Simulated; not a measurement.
Take Si in the diamond structure (space group Fd-3m, No. 227; a = 5.434 Å) as the base. Axes: x, y, z lie along the cube axes.

Computed with plane-wave PAW DFT at the PBEsol level (unnamed code 420 eV), spin-orbit coupling left out, earlier PAW set.

Modification: an isotropic linear strain of +1.46 %, atoms relaxed at fixed cell.

Task: Predict the stress tensor and what it implies for the stiffness.

Result: Stress of the strained cell less that of the base (GPa, compression positive):
```
  -3.72    0.00    0.00
   0.00   -3.72    0.00
   0.00    0.00   -3.72
```

Then B = −ΔP/(ΔV/V₀) with ΔV/V₀ = 0.0444 gives secant stiffness values (nonlinear terms included at this strain): B ≈ 84 GPa.

As a check, the harmonic strain energy −½ V₀ Δσ:ε is 10 meV/atom; the computed energy rise is 11 meV/atom.

No phonon test of stability was made.
